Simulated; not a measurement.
Amorphous cells of Hf, O: the gap between the highest filled and lowest empty level at the zone centre, by PBE and by a single point of r2SCAN on the same geometry (PBE, scalar-relativistic without spin-orbit coupling (plane waves to 420 eV, PAW); r2SCAN at 500 eV). The networks come from melt-quench runs on the CHGNet potential or by ab initio MD at compositions and starting densities chosen by hand, with anions pushed apart in the CHGNet dynamics, and DFT then relaxed them. The cells are small and were quenched far faster than real films, so single cells scatter. Defect or tail levels can set these gaps. The rows are the first to finish with both values and no moments.

| cell | PBE gap x (eV) | r2SCAN gap y (eV) |
|---|---|---|
| A (Hf18O35, 9.47 g/cm3) | 0.80 | 0.98 |
| B (Hf19O36, 9.06 g/cm3) | 0.84 | 0.99 |
| C (Hf36O70, 8.40 g/cm3) | 0.99 | 1.19 |
| D (Hf18O35, 9.74 g/cm3) | 1.33 | 1.56 |
| E (Hf27O54, 8.70 g/cm3) | 3.65 | withheld |
| F (Hf16O32, 8.24 g/cm3) | 4.15 | 4.62 |

Question: Fit a straight line through the 5 full rows and predict the withheld value for E (Hf27O54, 8.70 g/cm3).

Answer: Means: x = 1.622, y = 1.868. Slope = Σ(Δx Δy) / Σ(Δx²) = 8.892 / 8.163 = 1.09; the r.m.s. residual is 0.014. Prediction: 1.868 + 1.09 × (3.65 − 1.622) = 4.08. The run gave 4.11, 0.03 above the line.
